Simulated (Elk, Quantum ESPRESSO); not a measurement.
# Equation of state of rock-salt MgO (space group 225): energy against volume (Elk, LDA)

```
CELL_PARAMETERS angstrom
      0.00000     2.02313     2.02313
      2.02313     0.00000     2.02313
      2.02313     2.02313     0.00000
ATOMIC_POSITIONS crystal
  Mg 0.00000 0.00000 0.00000
  O  0.50000 0.50000 0.50000
```

Method: LDA (PW92), all-electron FP-LAPW, Elk's shipped species files, APW+lo basis with extra local orbitals run with Elk. Settings: rgkmax = 9.12; swidth = 0.000367493 Ha; ngridk = 14 14 14; gmaxvr = 14 1/bohr; nxlo = 2; lorbcnd = true; rmtscf = 0.89; lmaxi = 3; maxscl = 100; sphere radii = {Mg: 1.958, O: 1.602} bohr. The cell above is the first row's. The rows scale it uniformly. In all rows fractional positions and the k mesh are held. E is the free energy at the stated smearing, counted from the lowest row.

| V (Å^3/atom) | E (meV/atom) |
|---|---|
| 8.281 | ? |
| 8.461 | 19.63 |
| 8.641 | 8.49 |
| 8.821 | 2.15 |
| 9.001 | 0.00 |
| 9.181 | 1.90 |
| 9.361 | 7.15 |
| 9.541 | 15.61 |
| 9.721 | 26.86 |

Q: Fit E against V with the third-order Birch-Murnaghan form, a cubic in V^(-2/3), and predict the withheld value at V = 8.281.

A: With u = V^(-2/3) - 0.230, the rows have u = 0.010835, 0.007478, 0.004237, 0.001103, -0.001927, -0.004860, -0.007701, -0.010454. Least squares gives E = 0.284 - 429.70·u + 203293·u² + 111157·u³. Residuals (row less fit): -0.006, 0.005, 0.029, -0.058, 0.034, -0.011, 0.011, -0.006; standard error 0.037 (degrees of freedom: 4). Its minimum lies at u = 0.001056, so V0 = (0.231056)^(-3/2) = 9.004. There d²E/du² = 407300 and d³E/du³ = 666900, so B0 = (4/9) × 9.004^(-7/3) × 407300 × 0.160218 = 172 GPa (the last factor turns the table's units into GPa), and B0' = 4 + (2/3) × 0.231056 × (666900)/407300 = 4.3. At the withheld row, u = 0.014312, so E = 0.284 - 429.70 × 0.014312 + 203293 × 0.014312² + 111157 × 0.014312³ = 36.101 meV/atom. The calculation gives 36.02 meV/atom, 0.081 meV/atom below the prediction (0.2 % of the range of E in the table). The row lies outside the fitted rows, so this is an extrapolation. From the scatter of the fitted rows alone, a prediction at this place has a standard error of 0.111 meV/atom, so the miss is 0.7 times that.

Carrying the step between the two nearest rows on in a straight line would have given 30.77, off by 5.25; series whose last step already gives the withheld value aren't shown. The scan was laid around a cell of about the measured size, scaled by a guess for this functional. The runs keep the symmetry of the cell, so they don't test it for distortions. A plane-wave scan with LDA in another parametrization, PZ (Quantum ESPRESSO, GBRV ultrasoft pseudopotentials), gives V0 = 9.02 Å^3/atom and B0 = 172 GPa; a Birch-Murnaghan fit to all rows here lies -0.2 % from it in V0 and 0 % in B0; the two differ in basis, in the parametrization of LDA and in the treatment of the core, and may differ in mesh. Values depend on the basis (sphere radii, cutoffs, local orbitals), which need not be converged. Sphere radii are the same in all rows. Cutoffs and mesh are single choices, not tested for convergence of this quantity. Series with a scatter that would blur these digits, or in which a gap closes, are not shown. Nor are scans whose minimum lies at an end fitted in this form.
